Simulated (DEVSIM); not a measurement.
Structure: TiN/TiO2/p-In0.53Ga0.47As capacitor, at 400 K.

```
layer (left to right)        material  thickness (nm)  Na (cm⁻³)
---------------------  --------------  --------------  ---------
1                                TiO2            3.20          -
2                      In0.53Ga0.47As             830     4.7e17
```

Metal gate on the left, work function 4.7 eV. Fixed charge at the semiconductor interface 1e12 cm⁻² (in units of +e); no interface traps.

This is a model device: material constants are rounded textbook-type values typed into the input, and sizes, dopings and lifetimes were drawn at random. Values at 300 K; Nc and Nv go as T^1.5, mobilities as T to minus their exponent, the gap by Varshni's rule with the affinity fixed.

```csv
parameter,TiO2,In0.53Ga0.47As
gap (eV),3.2,0.74
affinity (eV),3.9,4.51
permittivity,60,13.9
Nc (cm⁻³),-,2.1e17
Nv (cm⁻³),-,7.7e18
Varshni α (eV/K),-,0.00035
Varshni β (K),-,190
```

Model (solved in DEVSIM): 1D Poisson equation in equilibrium, Boltzmann statistics, complete ionisation; no quantum confinement or tunnelling. Metal contacts follow the ideal Schottky-Mott rule: no Fermi-level pinning, no interface dipoles.

The interface trap density was swept, all else fixed.

| interface trap density (cm^-2 eV^-1) | minimum of the low-frequency capacitance (μF/cm²) |
|---|---|
| 0 | 0.321 |
| 1e10 | 0.323 |
| 1e11 | 0.337 |
| 3e11 | 0.367 |
| 1e12 | 0.474 |
| 2e12 | 0.624 |

From the first row to the last the minimum of the low-frequency capacitance goes from 0.321 to 0.624.
